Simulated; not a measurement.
How far PBE and r2SCAN part for InN, isotropic strain +4.40 %

Start from InN in the zinc blende structure (space group F-43m, No. 216; a = 5.0490 Å).

(Cell as relaxed with PBE.)

Levels (PAW): PBE (420 eV, without spin-orbit coupling); r2SCAN (500 eV, scalar-relativistic without spin-orbit coupling).

Each level relaxes its own structure.

| base | PBE | r2SCAN |
|---|---|---|
| volume per atom | 16.09 Å³ | 15.62 Å³ |
| lattice parameter a | 5.049 Å | 4.999 Å |
| band gap | zero | zero |

It is then changed as follows: the cell is scaled by 1.0440 in all directions, atoms relaxed at fixed cell.

```json
[
 {"quantity": "pressure", "PBE": "-11.5 GPa", "r2SCAN": "-13.4 GPa"},
 {"quantity": "energy relative to the base (free energy F)", "PBE": "+90 meV/atom", "r2SCAN": "+102 meV/atom"},
 {"quantity": "band gap", "PBE": "zero", "r2SCAN": "zero"}
]
```

PBE's pressure lies 1.9 GPa above r2SCAN's; PBE's energy relative to the base lies 11 meV/atom below r2SCAN's; the two agree on the band gap. Neither level is exact; r2SCAN is the comparison here, not a measurement.

A case with no gap was solved on a k-mesh chosen for an insulator, which is coarse for it. Whether these cells are dynamically stable was not tested. All final runs are without spin polarisation. This is not the structure that InN has at room temperature and ambient pressure. The zero or small gap of InN can change with the level of theory.
